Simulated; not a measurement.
A 96-atom cell of C on the Si site in 4H silicon carbide, charge 0, off equilibrium (a step of a relaxation). Level of theory: PBE, PAW (plane waves to 420 eV). 2×2×2 shifted k-points, no spin polarisation. The relaxation began from host sites, with small random moves.

```
96
Lattice="9.282 0.000 0.000 0.000 10.718 0.000 0.000 0.000 10.129" Properties=species:S:1:pos:R:3 pbc="T T T"
C     -0.020     0.044     5.098
Si     0.003     0.005    10.121
Si    -0.016     1.755     2.580
Si    -0.002     3.571     7.605
Si     1.562     0.920     7.648
Si     1.582     2.647     5.027
Si     1.548     2.684    10.136
Si     1.549     4.472     2.525
C     -0.015     0.031     1.946
C     -0.016    -0.012     6.905
C      0.059     1.778     4.446
C     -0.001     3.565     9.505
C      1.552     0.901     9.500
C      1.546     2.674     1.904
C      1.493     2.690     6.986
C      1.555     4.471     4.435
Si     0.002     5.365     5.057
Si     0.005     5.361    10.120
Si     0.003     7.139     2.537
Si    -0.026     8.890     7.630
Si     1.553     6.255     7.602
Si     1.594     8.060     5.033
Si     1.554     8.033    10.125
Si     1.580     9.849     2.487
C      0.005     5.354     1.903
C      0.001     5.368     6.960
C     -0.012     7.091     4.413
C     -0.005     8.939     9.503
C      1.548     6.250     9.509
C      1.546     8.041     1.889
C      1.495     8.037     6.992
C      1.566     9.823     4.379
Si     3.112     0.036     5.018
Si     3.093    -0.003    10.136
Si     3.096     1.780     2.537
Si     3.087     3.579     7.596
Si     4.633     0.891     7.598
Si     4.636     2.672     5.065
Si     4.635     2.673    10.126
Si     4.650     4.464     2.529
C      3.089    -0.007     1.899
C      3.035     0.000     6.971
C      3.044     1.762     4.459
C      3.097     3.568     9.507
C      4.643     0.898     9.508
C      4.633     2.676     1.896
C      4.647     2.678     6.955
C      4.647     4.472     4.433
Si     3.088     5.364     5.067
Si     3.090     5.365    10.122
Si     3.091     7.154     2.534
Si     3.090     8.929     7.589
Si     4.633     6.252     7.592
Si     4.639     8.039     5.054
Si     4.644     8.030    10.126
Si     4.635     9.830     2.528
C      3.097     5.355     1.905
C      3.103     5.359     6.960
C      3.101     7.140     4.438
C      3.091     8.924     9.503
C      4.636     6.259     9.502
C      4.648     8.044     1.895
C      4.635     8.041     6.968
C      4.632     9.824     4.436
Si     6.167     0.052     5.043
Si     6.184    -0.008    10.129
Si     6.192     1.790     2.524
Si     6.193     3.575     7.604
Si     7.698     0.895     7.643
Si     7.711     2.635     5.032
Si     7.731     2.672    10.125
Si     7.743     4.471     2.530
C      6.191     0.002     1.905
C      6.187     0.060     6.964
C      6.145     1.745     4.441
C      6.188     3.581     9.505
C      7.735     0.890     9.509
C      7.733     2.683     1.889
C      7.790     2.666     6.942
C      7.735     4.471     4.443
Si     6.192     5.354     5.056
Si     6.190     5.356    10.136
Si     6.196     7.142     2.532
Si     6.183     8.939     7.595
Si     7.738     6.244     7.598
Si     7.755     8.095     5.061
Si     7.741     8.039    10.121
Si     7.726     9.774     2.562
C      6.183     5.354     1.892
C      6.187     5.352     6.957
C      6.189     7.146     4.427
C      6.195     8.936     9.504
C      7.729     6.251     9.508
C      7.736     8.045     1.904
C      7.723     8.056     6.906
C      7.735     9.765     4.434
```

Q: Which atoms (counted from 1) feel the largest forces, and how much energy is released by the end of this relaxation?

A: 
| atom | Fx | Fy | Fz | size (eV/Å) |
|---|---|---|---|---|
| C96 | 1.21 | 3.70 | 0.66 | 3.95 |
| C11 | -1.78 | -2.62 | 0.93 | 3.30 |
| Si86 | 0.14 | -2.36 | -0.01 | 2.36 |
| Si65 | 0.65 | -2.07 | 0.86 | 2.34 |
| Si6 | -1.07 | 1.15 | 1.71 | 2.32 |
| C32 | -1.43 | 1.23 | 1.31 | 2.30 |
Relaxation lowers the energy by 2.69 eV.
